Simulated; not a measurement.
zinc blende GaP, (001) cell, strained to Si -1.0% (held in plane at the lattice of Si strained by -1 %): strain -1.62 and -1.62 % in plane, +1.32 % along the normal after relaxing.

```yaml
crystal:
  lattice:
    - [3.83035, 0.00000, 0.00000]
    - [0.00000, 3.83035, 0.00000]
    - [0.00000, 0.00000, 5.57867]
  atoms:
    - { symbol: Ga, position: [0.00000, 0.00000, 0.00000] }
    - { symbol: P, position: [0.50000, 0.00000, 0.25000] }
    - { symbol: Ga, position: [0.50000, 0.50000, 0.50000] }
    - { symbol: P, position: [0.00000, 0.50000, 0.75000] }
```

Values marked by level come from PBE (plane waves to 420 eV, PAW); r2SCAN (plane waves to 500 eV, PAW); PBE with spin-orbit coupling (plane waves to 420 eV, PAW); HSE06 (plane waves to 420 eV, PAW); HSE06 with spin-orbit coupling (plane waves to 420 eV, PAW). Geometries and values that name no level are of the first. Values not marked SOC have no spin–orbit coupling; PBE gaps are too small against experiment. Its k-point mesh 8×8×6, Fermi–Dirac width 0.01 eV. HSE06 ran on meshes of its own (5×5×4, 5×5×3); its edges and gaps are taken over the mesh and over extra points off it, mostly where PBE has its edges.

All levels ran on one geometry.

| level | mesh | gap (eV) | valence edge over the mean potential (eV) | conduction edge (eV) |
|---|---|---|---|---|
| PBE | 8×8×6 | 1.47 | 3.59 | 5.06 |
| r2SCAN | 8×8×6 | 1.71 | 3.41 | 5.12 |
| HSE06 | 5×5×4 | 2.14 | 3.16 | 5.30 |
| PBE+SOC | 8×8×6 | 1.44 | 3.62 | 5.06 |
| HSE06+SOC | 5×5×3 | 2.11 | 3.19 | 5.30 |
